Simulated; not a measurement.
```
Ca
1.0
    3.90976     0.00000     0.00000
   -1.95488     3.38595     0.00000
    0.00000     0.00000    15.97661
Ca
5
Direct
  0.00000   0.00000   0.00025
  0.66667   0.33333   0.20032
  0.33333   0.66667   0.40000
  0.00000   0.00000   0.59968
  0.66667   0.33333   0.79975
```

All values below come from PBE (plane waves to 420 eV, PAW). No spin–orbit coupling. Its k-point mesh 27×27×10, Fermi–Dirac width 0.1 eV.

Task: Which polytype is this, and how does it compare with the cubic form?

Result: Ca 5H (hccch), stacking ACBAC, hexagonality 40 %, space group P-3m1 (a stacking that need not occur in nature); +2 meV/atom against 3C, layer spacing over a = 0.8173 (ideal 0.8165).
